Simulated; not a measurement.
**TiC, response to strain**

Consider TiC in the rock salt structure (space group Fm-3m, No. 225; a = 4.333 Å; relaxed with 0.1 eV smearing). Axes: x, y, z lie along the cube axes.

Strains are applied to the cell and any free atomic positions relax; under biaxial strain the out-of-plane vector relaxes too.

The values are results of PBE (PAW; 420 eV plane waves; without spin-orbit coupling), not measurements.

Candidates:
(a) isotropic strain +3.02 %
(b) biaxial strain +4.98 %, plane normal [001], relaxed out of plane
(c) tensor shear ε_xy = −0.49 %
(d) isotropic strain +2.86 %

Notes on the quantities. energy relative to the base: free energy F.

Task: Order them by energy relative to the base, highest first.

Result: (b) biaxial strain +4.98 %, plane normal [001], relaxed out of plane (+76 meV/atom), (a) isotropic strain +3.02 % (+60 meV/atom), (d) isotropic strain +2.86 % (+54 meV/atom), (c) tensor shear ε_xy = −0.49 % (+0.5 meV/atom)

No phonon test of stability was made. The final runs are not spin-polarised.
